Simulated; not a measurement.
A 144-atom cell of Mn on the Si site in 6H silicon carbide, charge +1, off equilibrium (a step of a relaxation). The numbers are results of PBE, PAW (plane waves to 420 eV), not measurements. 2×2×1 shifted k-points, spin-polarised from a moment of 2 μB. The relaxation began from the geometry relaxed at this charge on fewer k-points. Other starts of this defect can end lower.

```
144
Lattice="9.285 0.000 0.000 0.000 10.721 0.000 0.000 0.000 15.186" Properties=species:S:1:pos:R:3 pbc="T T T"
Si    -0.001     0.003     7.591
Si    -0.001    -0.003    15.162
Mn     0.000     1.794     2.502
Si    -0.001     1.790    12.633
Si    -0.001     3.598     5.054
Si    -0.001     3.582    10.118
Si     1.563     0.881     5.057
Si     1.546     0.901    10.118
Si     1.548     2.686     7.589
Si     1.550     2.677    15.156
Si     1.542     4.489     2.546
Si     1.547     4.470    12.643
C     -0.001    -0.023     1.899
C     -0.001     0.011     9.494
C     -0.001     1.785     4.423
C     -0.001     1.787    14.543
C     -0.001     3.574     6.951
C     -0.001     3.581    12.019
C      1.544     0.897     6.954
C      1.548     0.899    12.019
C      1.572     2.678     1.897
C      1.546     2.691     9.493
C      1.549     4.470     4.433
C      1.546     4.466    14.551
Si    -0.001     5.370     7.590
Si    -0.001     5.360    15.179
Si    -0.001     7.152     2.534
Si    -0.001     7.150    12.648
Si    -0.001     8.932     5.065
Si    -0.001     8.941    10.122
Si     1.548     6.262     5.066
Si     1.547     6.261    10.121
Si     1.547     8.046     7.595
Si     1.547     8.037    15.180
Si     1.564     9.820     2.544
Si     1.547     9.830    12.644
C     -0.001     5.358     1.901
C     -0.001     5.371     9.493
C     -0.001     7.145     4.431
C     -0.001     7.148    14.550
C     -0.001     8.937     6.958
C     -0.001     8.941    12.022
C      1.547     6.258     6.959
C      1.546     6.260    12.023
C      1.546     8.038     1.903
C      1.547     8.051     9.497
C      1.549     9.820     4.433
C      1.547     9.828    14.551
Si     3.095     0.003     7.593
Si     3.097    -0.006    15.179
Si     3.108     1.754     2.554
Si     3.095     1.789    12.641
Si     3.097     3.577     5.064
Si     3.094     3.582    10.120
Si     4.641     0.887     5.072
Si     4.642     0.901    10.119
Si     4.642     2.686     7.593
Si     4.642     2.680    15.174
Si     4.642     4.472     2.537
Si     4.642     4.471    12.647
C      3.101    -0.014     1.901
C      3.094     0.011     9.495
C      3.099     1.782     4.438
C      3.096     1.784    14.548
C      3.094     3.577     6.957
C      3.094     3.579    12.021
C      4.642     0.895     6.962
C      4.642     0.897    12.021
C      4.641     2.683     1.901
C      4.642     2.691     9.496
C      4.642     4.464     4.431
C      4.642     4.468    14.550
Si     3.095     5.367     7.593
Si     3.094     5.359    15.178
Si     3.093     7.148     2.537
Si     3.094     7.150    12.648
Si     3.098     8.930     5.067
Si     3.094     8.941    10.122
Si     4.642     6.255     5.064
Si     4.642     6.262    10.123
Si     4.642     8.045     7.595
Si     4.642     8.034    15.180
Si     4.642     9.810     2.536
Si     4.642     9.828    12.647
C      3.089     5.355     1.901
C      3.094     5.371     9.496
C      3.095     7.144     4.432
C      3.093     7.147    14.550
C      3.094     8.936     6.960
C      3.094     8.941    12.023
C      4.642     6.257     6.959
C      4.642     6.260    12.023
C      4.642     8.023     1.903
C      4.642     8.052     9.498
C      4.642     9.822     4.433
C      4.642     9.825    14.550
Si     6.188     0.003     7.593
Si     6.186    -0.006    15.179
Si     6.176     1.755     2.554
Si     6.189     1.789    12.642
Si     6.187     3.577     5.064
Si     6.189     3.582    10.120
Si     7.721     0.882     5.057
Si     7.737     0.901    10.118
Si     7.736     2.686     7.589
Si     7.733     2.677    15.156
Si     7.741     4.489     2.546
Si     7.736     4.470    12.643
C      6.182    -0.014     1.901
C      6.190     0.011     9.495
C      6.184     1.782     4.438
C      6.187     1.784    14.548
C      6.189     3.577     6.957
C      6.189     3.579    12.021
C      7.740     0.897     6.954
C      7.736     0.899    12.019
C      7.711     2.678     1.897
C      7.737     2.691     9.493
C      7.734     4.470     4.433
C      7.737     4.466    14.550
Si     6.189     5.367     7.593
Si     6.190     5.359    15.179
Si     6.191     7.148     2.537
Si     6.189     7.150    12.648
Si     6.185     8.930     5.067
Si     6.189     8.942    10.122
Si     7.735     6.262     5.066
Si     7.737     6.261    10.121
Si     7.737     8.046     7.595
Si     7.737     8.037    15.180
Si     7.719     9.820     2.544
Si     7.737     9.830    12.644
C      6.194     5.355     1.901
C      6.189     5.371     9.496
C      6.188     7.144     4.432
C      6.190     7.147    14.550
C      6.189     8.936     6.960
C      6.190     8.941    12.023
C      7.736     6.258     6.959
C      7.737     6.260    12.023
C      7.738     8.038     1.902
C      7.737     8.051     9.497
C      7.734     9.820     4.433
C      7.736     9.828    14.551
```

Task: Which atoms (counted from 1) feel the largest forces, and how much energy is released by the end of this relaxation?

Result: 
| atom | Fx | Fy | Fz | size (eV/Å) |
|---|---|---|---|---|
| Mn3 | -0.02 | -0.16 | 0.14 | 0.22 |
| Si99 | -0.12 | 0.11 | -0.11 | 0.20 |
| Si51 | 0.11 | 0.11 | -0.12 | 0.19 |
| C117 | 0.11 | 0.15 | -0.04 | 0.19 |
| C21 | -0.09 | 0.16 | -0.05 | 0.19 |
Relaxation lowers the energy by 0.020 eV.
